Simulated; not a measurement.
Start from SrTe in the rock salt structure (space group Fm-3m, No. 225; a = 6.719 Å). Axes: x, y, z lie along the cube axes.

Computed with plane-wave PAW DFT at the PBE level (unnamed code 420 eV), scalar-relativistic without spin-orbit coupling.

Strains are applied to the cell and any free atomic positions relax; under biaxial strain the out-of-plane vector relaxes too.

One change was made to it. Results:

```tsv
quantity	base	after
valence-band top at Γ (three highest levels, from the VBM)	0.00, 0.00, 0.00 eV	0.00, -0.02, -0.02 eV
band gap	1.78 eV	1.88 eV
smallest direct gap	2.50 eV	2.49 eV
energy relative to the base (free energy F)	0 meV/atom	+16 meV/atom
```

Problem. Which change produced these results?
A. biaxial strain +3.00 %, plane normal [001], relaxed out of plane
B. biaxial strain +2.50 %, plane normal [001], relaxed out of plane
C. biaxial strain −1.00 %, plane normal [001], relaxed out of plane

Solution. A, biaxial strain +3.00 %, plane normal [001], relaxed out of plane. For comparison, the energy relative to the base in the other runs: biaxial strain +2.50 %, plane normal [001], relaxed out of plane gives +11 meV/atom; biaxial strain −1.00 %, plane normal [001], relaxed out of plane gives +2.0 meV/atom.

With Te present, leaving out spin-orbit coupling can change the band edges. No phonon test of stability was made.
